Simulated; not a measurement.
We look at the energy of configuration A over configuration B. The value is E(A) − E(B).

Cell A: a slab of ZnO (wurtzite, P6₃mc) cut along (1 0 -1 0), 38 atoms, rectangular cell of 6.56 × 5.29 Å (34.7 Å²), symmetry P1, 11.9 Å thick under 16 Å of vacuum, in-plane vectors held at the crystal's; planes from bottom to top: Zn2O2 × 8 | H | H3O2, its two faces unlike (dipole correction applied); added, foreign or displaced atoms, above the top plane and within the planes: OH bound through O to 1 Zn at 1.97 Å; H2O bound through O to 1 Zn, its O–H bonds 1.04 and 0.97 Å long; H bound to 1 O of the ZnO surface at 0.99 Å; spin state with PBE: run without spin, k-point mesh 4×4×1.
```yaml
crystal:
  lattice:
    - [6.55978, 0.00000, 0.00000]
    - [0.00000, 5.29403, 0.00000]
    - [0.00000, 0.00000, 28.21315]
  atoms:
    - { symbol: Zn, position: [0.12351, 0.53338, 0.29692] }
    - { symbol: Zn, position: [0.37344, 0.99658, 0.31406] }
    - { symbol: O, position: [0.37348, 0.37420, 0.31845] }
    - { symbol: O, position: [0.12358, 0.87965, 0.28504] }
    - { symbol: Zn, position: [0.37362, 0.49842, 0.38765] }
    - { symbol: Zn, position: [0.12246, 0.99191, 0.41745] }
    - { symbol: O, position: [0.12289, 0.37217, 0.41888] }
    - { symbol: O, position: [0.37352, 0.87421, 0.38474] }
    - { symbol: Zn, position: [0.12230, 0.49556, 0.48619] }
    - { symbol: Zn, position: [0.37192, 0.99388, 0.51804] }
    - { symbol: O, position: [0.37209, 0.37240, 0.51868] }
    - { symbol: O, position: [0.12086, 0.87364, 0.48528] }
    - { symbol: Zn, position: [0.38812, 0.49457, 0.58573] }
    - { symbol: Zn, position: [0.12404, 0.97837, 0.62159] }
    - { symbol: O, position: [0.12497, 0.36579, 0.61977] }
    - { symbol: O, position: [0.36956, 0.87083, 0.58491] }
    - { symbol: Zn, position: [0.62312, 0.53359, 0.29677] }
    - { symbol: Zn, position: [0.87308, 0.99656, 0.31372] }
    - { symbol: O, position: [0.87315, 0.37413, 0.31816] }
    - { symbol: O, position: [0.62294, 0.87978, 0.28486] }
    - { symbol: Zn, position: [0.87310, 0.49852, 0.38731] }
    - { symbol: Zn, position: [0.62388, 0.99112, 0.41783] }
    - { symbol: O, position: [0.62385, 0.37170, 0.41917] }
    - { symbol: O, position: [0.87283, 0.87407, 0.38431] }
    - { symbol: Zn, position: [0.62487, 0.49360, 0.48647] }
    - { symbol: Zn, position: [0.87373, 0.99425, 0.51970] }
    - { symbol: O, position: [0.87518, 0.37324, 0.52006] }
    - { symbol: O, position: [0.62483, 0.87264, 0.48578] }
    - { symbol: Zn, position: [0.86028, 0.49457, 0.58757] }
    - { symbol: Zn, position: [0.61850, 0.00446, 0.61693] }
    - { symbol: O, position: [0.62226, 0.36887, 0.61916] }
    - { symbol: O, position: [0.87318, 0.87313, 0.58781] }
    - { symbol: O, position: [0.17869, 0.78563, 0.67988] }
    - { symbol: H, position: [0.40433, 0.86801, 0.68967] }
    - { symbol: H, position: [0.08215, 0.81519, 0.70531] }
    - { symbol: O, position: [0.55333, 0.93276, 0.68890] }
    - { symbol: H, position: [0.54702, 0.10513, 0.70084] }
    - { symbol: H, position: [0.13489, 0.46622, 0.64942] }
```

Cell B: a slab of ZnO (wurtzite, P6₃mc) cut along (1 0 -1 0), 38 atoms, rectangular cell of 6.56 × 5.29 Å (34.7 Å²), symmetry Pm, 11.9 Å thick under 16 Å of vacuum, in-plane vectors held at the crystal's; planes from bottom to top: Zn2O2 × 8 | H2O2 | H2, its two faces unlike (dipole correction applied); added, foreign or displaced atoms, above the top plane: two times H2O bound through O to 1 Zn at 2.06 Å; spin state with PBE: run without spin, k-point mesh 4×4×1.
```yaml
crystal:
  lattice:
    - [6.55978, 0.00000, 0.00000]
    - [0.00000, 5.29403, 0.00000]
    - [0.00000, 0.00000, 28.21315]
  atoms:
    - { symbol: Zn, position: [0.12500, 0.56579, 0.29962] }
    - { symbol: Zn, position: [0.37500, 0.02881, 0.31638] }
    - { symbol: O, position: [0.37500, 0.40632, 0.32109] }
    - { symbol: O, position: [0.12500, 0.91179, 0.28747] }
    - { symbol: Zn, position: [0.37500, 0.53049, 0.39030] }
    - { symbol: Zn, position: [0.12500, 0.02354, 0.42006] }
    - { symbol: O, position: [0.12500, 0.40396, 0.42190] }
    - { symbol: O, position: [0.37500, 0.90608, 0.38698] }
    - { symbol: Zn, position: [0.12500, 0.52618, 0.48932] }
    - { symbol: Zn, position: [0.37500, 0.02501, 0.52119] }
    - { symbol: O, position: [0.37500, 0.40459, 0.52249] }
    - { symbol: O, position: [0.12500, 0.90469, 0.48782] }
    - { symbol: Zn, position: [0.37500, 0.52355, 0.59007] }
    - { symbol: Zn, position: [0.12500, 0.03749, 0.62046] }
    - { symbol: O, position: [0.12500, 0.40381, 0.62411] }
    - { symbol: O, position: [0.37500, 0.90523, 0.58848] }
    - { symbol: Zn, position: [0.62500, 0.56579, 0.29962] }
    - { symbol: Zn, position: [0.87500, 0.02881, 0.31638] }
    - { symbol: O, position: [0.87500, 0.40632, 0.32109] }
    - { symbol: O, position: [0.62500, 0.91179, 0.28747] }
    - { symbol: Zn, position: [0.87500, 0.53049, 0.39030] }
    - { symbol: Zn, position: [0.62500, 0.02354, 0.42006] }
    - { symbol: O, position: [0.62500, 0.40396, 0.42190] }
    - { symbol: O, position: [0.87500, 0.90608, 0.38698] }
    - { symbol: Zn, position: [0.62500, 0.52618, 0.48932] }
    - { symbol: Zn, position: [0.87500, 0.02501, 0.52119] }
    - { symbol: O, position: [0.87500, 0.40459, 0.52249] }
    - { symbol: O, position: [0.62500, 0.90469, 0.48782] }
    - { symbol: Zn, position: [0.87500, 0.52355, 0.59007] }
    - { symbol: Zn, position: [0.62500, 0.03749, 0.62046] }
    - { symbol: O, position: [0.62500, 0.40381, 0.62411] }
    - { symbol: O, position: [0.87500, 0.90523, 0.58848] }
    - { symbol: O, position: [0.12500, 0.78141, 0.67555] }
    - { symbol: H, position: [0.12500, 0.78066, 0.70971] }
    - { symbol: H, position: [0.12500, 0.59619, 0.65982] }
    - { symbol: O, position: [0.62500, 0.78141, 0.67555] }
    - { symbol: H, position: [0.62500, 0.78066, 0.70971] }
    - { symbol: H, position: [0.62500, 0.59619, 0.65982] }
```

Computed with an electronic-structure code (plane waves, PAW), its PAW set soft_1, cutoff 420 eV, 500 eV for r2SCAN. The structures are at rest with PBE, within the held lattices; other levels are single points on them. HSE06 runs on coarser k-point meshes, mended by the PBE difference between the two meshes. Neutral cells; Fermi-Dirac smearing of at most 0.05 eV in the solids, energies taken to zero width. The lattices are those relaxed with PBE, so at other levels the solids can be strained, which adds to the spread. Larger cells are relaxed on a coarser mesh till forces fall under 0.03 eV/Å, which some starts already meet. A dispersion term (D3(BJ), or D4 for r2SCAN) was computed beside these levels and is taken off wherever the name lacks it. Static lattices, no vibrational contributions. Cells are local rest points, mostly with their start's symmetry. Values are for these cell sizes. Cell B has symmetry Pm and got no random move, so less symmetric positions, which may lie lower, weren't tried.

Problem. Give the value at the level HSE06.

Solution. -0.46 eV for A less B, so A lies lower.

Problem. How does the value move with the functional?

Solution. 
```tsv
Functional	value (eV)	less HSE06
PBE	-0.43	0.03
r2SCAN	-0.41	0.05
```

The levels span 0.05 eV, from HSE06 (-0.46) to r2SCAN (-0.41).

The program is a code for electronic structure.
